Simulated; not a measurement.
cubic LaAlO3 (0 0 1) on monoclinic HfO2 (0 0 1) (film strained to the substrate, started from cuts of the bulks and a machine-learned relaxation; metallic at this level, with no gap by band count; slabs Hf10O24 and La6Al6O18, which can lie off the formulas)

A periodic stack without vacuum, cubic LaAlO3 (0 0 1) on monoclinic HfO2 (0 0 1) (film strained to the substrate, started from cuts of the bulks and a machine-learned relaxation; metallic at this level, with no gap by band count; slabs Hf10O24 and La6Al6O18, which can lie off the formulas): substrate slab Hf10O24, film La6Al6O18, surface cells [[0, 1], [-1, 0]] and [[-1, 1], [-1, -1]], film strained by -4.3 and -3.3 %, outermost planes O/O and AlO/LaO as cut, which need not be the usual terminations. The substrate slab Hf10O24 holds more oxygen than HfO2, and this excess leaves holes in the O 2p states, so the metallic result is not that of a stoichiometric stack.

The start was prepared with a machine-learned potential, and the result is one local minimum, with the in-plane cell held and forces under 0.04 eV/Å; the film can end far from its bulk form.

These are PBE (plane waves to 420 eV, PAW) values and carry that method's errors. Spin–orbit coupling is left out; the runs are not spin-polarised; PBE gaps are too small against experiment. Its k-point mesh 5×5×1, Fermi–Dirac width 0.05 eV.

- interface area: 26.9 Å²
- period: 27.28 Å
- heights between the nearest atoms of the two slabs at the two interfaces: 1.91 and 0.94 Å
- Hf–La contacts across the interfaces within 1.22 times the sum of covalent radii: 8, mean 3.98 Å
- La–O contacts across the interfaces within 1.22 times the sum of covalent radii: 7, mean 2.52 Å
- Al–O contacts across the interfaces within 1.22 times the sum of covalent radii: 2, mean 2.05 Å
- O–O contacts across the interfaces within 1.22 times the sum of covalent radii: 1, mean 1.48 Å
- two interfaces: unlike

```xyz
64
Lattice="5.2091 0.0038 0.1749 0.0020 5.1589 -0.1775 0.5150 -3.5642 27.4564" Properties=species:S:1:pos:R:3 pbc="T T T"
Hf     3.0205    -0.1054     2.6828
Hf     5.5011     2.8171     2.8751
O      1.6528     1.3116     3.3513
O      4.7096     2.0794     4.8162
O      4.5522     1.2268     2.0442
O      2.3014     0.8922     0.8266
O      4.4991    -0.7041     4.1499
O      1.9518     4.0820     4.1876
O      1.6789     3.7375     1.5329
O      4.2526     3.7777     1.4255
Hf     2.8497     1.0322     7.8345
Hf     3.3733     3.4160     5.5678
Hf     5.4303     3.9782     8.2670
Hf     0.7711     0.5139     5.1039
O      1.3919     2.3102     8.6208
O      4.6350     3.2503    10.2210
O      4.0570     2.6876     7.5237
O      2.1362     1.7817     6.0251
O      4.3132     0.4186     9.3953
O      1.7685    -0.0377     9.5778
O      1.7455    -0.5752     6.9668
O      4.4228    -0.1213     6.7586
Hf     2.7589     2.0623    13.1033
Hf     3.1590    -0.6633    11.0104
Hf     5.1457     0.0451    13.7339
Hf     0.6070     1.5881    10.3881
O      0.7551     2.6932    13.8614
O      6.4206    -1.2083    14.9093
O      3.8301    -1.3530    13.0888
O      1.9935     2.8610    11.2780
O      3.8479     1.2036    14.6368
O      1.2931     1.5678    14.5665
O      1.5298     0.4850    12.1906
O      4.2117     0.9864    12.0017
La     3.6532    -1.1639    18.8278
La     1.0457     1.4068    18.6583
Al     3.7203     1.3537    16.6436
Al     1.1196    -1.2453    16.8174
O      2.4260     2.6427    16.7968
O      5.0226     0.0693    16.9471
O      5.0001     2.6595    16.8875
O      2.4149     0.0626    16.8878
O      3.6470     1.4664    18.8815
O      1.0620    -1.2040    18.8533
La     3.5256    -1.0413    22.8691
La     0.9326     1.5724    22.7130
Al     3.5935     1.4727    20.7831
Al     0.9796    -1.0800    20.8042
O      2.4208    -2.2328    21.0266
O      4.7319     0.0294    20.8421
O      5.0377    -2.5221    21.0971
O      2.1214     0.3571    20.7900
O      3.5797     1.4172    22.8092
O      0.8943    -0.8729    22.8518
La     3.5188    -0.8325    26.9644
La     0.8371     1.5689    27.1252
Al     3.4813     1.6311    24.6775
Al     0.8818    -0.9693    24.8730
O      2.0747    -2.3821    24.7056
O      4.8971     0.5415    25.1453
O      4.6055    -2.0843    24.8480
O      2.3345     0.2256    24.9573
O      3.4797     1.8110    26.9611
O      0.8409    -1.1456    26.7257
```
